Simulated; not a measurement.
A zone-centre phonon calculation of PbO (P4/nmm, 4 atoms in the cell) with the program.

Computed with PBE (plane waves, PAW).

```
PbO
1.0
    3.99194     0.00000     0.00000
    0.00000     3.99194     0.00000
    0.00000     0.00000     5.03506
Pb O
2 2
Cartesian
  1.99597   0.00000   3.85182
  0.00000   1.99597   1.18324
  1.99597   1.99597   0.00000
  0.00000   0.00000   0.00000
```

Reference input (self-consistent single point, DFT, PBE, plane waves, default PAW files): basis.ecutwfc = 420 eV; kpoints.mp_grid.grid = 6 6 5; hamiltonian.xc = pbe; hamiltonian.pseudopotentials = {kind: paw} (the program's default PAW files); scf.occupations.method = fermi_dirac; scf.occupations.width = 0.02 eV. This run's input differs from it in these lines:

Input:
```diff
@@ -18,7 +18,8 @@
 scf:
-  occupations: { method: fermi_dirac, width: 0.02 }
-output:
-  forces: true
-  eigenvalues: true
-  stress: true
+  occupations: { method: fixed }
+  convergence: { dr2_threshold: 1.0e-11 eV }
+phonons:
+  method: dfpt
+  dielectric: true
+  rigid_motions: translations
```

The program printed (abridged):

```
SCF iter   1: F=—  HF=-24947.070271 eV  |F-HF|=—  |Δ(HF+E_count)|=         —  Δρ=1.59e-3  dr2=1.65e-3  ethr=1.77e-3  ⟨swp⟩=5.0  Hψ=5829  notcnv=0  defer=126
all-band conjugate gradients solve this SCF's bands
preconditioner: auto → Resta (q_TF=auto, 2.429 Å⁻¹)
SCF iter   2: F=—  HF=-24947.071563 eV  |F-HF|=—  |Δ(HF+E_count)|=   1.29e-3  Δρ=7.62e-4  dr2=2.57e-4  ethr=4.13e-6  ⟨swp⟩=2.7  Hψ=3584  notcnv=0  defer=126
   [... lines left out ...]
SCF iter   7: F=—  HF=-24947.071744 eV  |F-HF|=—  |Δ(HF+E_count)|=   6.49e-8  Δρ=1.73e-6  dr2=3.64e-9  ethr=1.12e-10  ⟨swp⟩=2.6  Hψ=2761  notcnv=0  defer=88
SCF iter   8: F=—  HF=-24947.071744 eV  |F-HF|=—  |Δ(HF+E_count)|=   4.77e-9  Δρ=4.38e-7  dr2=2.08e-10  ethr=9.10e-12  ⟨swp⟩=2.7  Hψ=2772  notcnv=0  defer=88
SCF iter   9: F=—  HF=-24947.071744 eV  |F-HF|=—  |Δ(HF+E_count)|=  3.71e-10  Δρ=1.03e-7  dr2=1.02e-11  ethr=1.00e-12  ⟨swp⟩=8.1  Hψ=10757  notcnv=0
SCF iter  10: F=-24947.071744 eV  HF=-24947.071744 eV  |F-HF|=7.28e-12  |Δ(HF+E_count)|=  1.09e-11  Δρ=2.33e-8  dr2=5.59e-13  ethr=1.00e-12  ⟨swp⟩=6.5  Hψ=7010  notcnv=0
SCF 1 converged in 10 iterations: F = -24947.071744 eV  dr2 = 5.59e-13
DFPT response loops at Γ: preconditioner auto → Resta (q_TF=auto, 2.429 Å⁻¹)  ε∞=6.9 (no band partly filled) …
── the response to a field inside a basis, on 6×6×6 k-points: an SCF that follows is theirs, and a resumed run solves both again ──
Crystal: 4 atoms, lattice volume = 80.237 Å³
Bands: 21, of which v1, the nominal top of the filled ones, is band 20 counted from 1 (19 counted from 0)
k-points: 18 of 216
Initial density: handed on by an earlier stage of this run
Initial wavefunctions: pseudopotential atomic-orbital guess (no wavefunctions were taken with the density)
Eigensolver: Dense (18 Hₖ)
   [... lines left out ...]
WARN: field response: ε∞ stands inside a basis, on 6×6×6 points …
Free energy (F): -24947.071744 eV
Fermi energy:    8.401561 eV
   [... lines left out ...]
        415.19      2             0.0000
        438.65      1            31.1606
  optical modes at Γ + LO–TO along q̂ = [0.0000, 0.0000, 1.0000]:
      ω (cm⁻¹)  modes    IR ((D/Å)²/amu)
         83.66      2             0.0000
        147.80      1             0.0000
        261.33      2            62.3213
        342.72      1             0.0000
        415.19      2             0.0000
        472.74      1            15.9794
```

The run took 17 SCF iterations in all, over two self-consistent ground states; the first converged in 10.

Summary of the result:
```
Item                                                                                                                                  Result
----------------------------------------------------------------------------------------  --------------------------------------------------
Free energy E − TS (on the zero of these files)                                                                               -24947.0717 eV
Top of the valence band (on the code's own zero)                                                                                     8.40 eV
Gap on the k-point mesh                                                                                                              1.27 eV
Zone-centre frequencies (cm⁻¹; negative means imaginary)                                  0, 0, 0, 84, 84, 148, 261, 261, 343, 392, 415, 415
ε∞ at this k-point mesh, which may be far from converged in small-gap cells (xx, yy, zz)                                    6.67, 6.67, 6.10
Born charges at this mesh (mean of the diagonal, e)                                                       Pb 2.87, Pb 2.87, O -2.87, O -2.87
```

The starting cell has typed, rounded lattice constants, without a prior relaxation at this level, and forces of 0.31 eV/Å along c remain on the Pb atoms, so the frequencies are not those of the PBE minimum. Its lattice was rescaled by up to half a per cent. Spin-orbit coupling is off. The frequencies listed for the zone centre hold no LO-TO term.

Cost on one core of a shared machine: roughly 3 min.
